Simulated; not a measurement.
Consider Ti in the hcp (Mg type) structure (space group P6_3/mmc, No. 194; a = 2.939 Å, c = 4.650 Å).

(Cell as relaxed with PBE.)

Levels (PAW, earlier PAW set): PBE (420 eV, spin-orbit coupling left out); r2SCAN (500 eV, no SOC).

Each level relaxes its own structure.

```
base                      PBE    r2SCAN
-------------------  --------  --------
volume per atom      17.39 Å³  17.31 Å³
lattice parameter a  293.9 pm  293.6 pm
band gap                 zero      zero
```

Modification: every Ti is replaced by Mg, then cell and atoms are relaxed.

```tsv
quantity	PBE	r2SCAN
c/a ratio	1.639	1.633
shortest interatomic distance	318.6 pm	317.5 pm
band gap	zero	zero
```

PBE's c/a ratio lies 0.006 above r2SCAN's; PBE's shortest interatomic distance lies 1.17 pm above r2SCAN's (0.4 %); the two agree on the band gap. Neither level is exact; r2SCAN is the comparison here, not a measurement.

No phonon test of stability was made. All final runs are without spin polarisation.
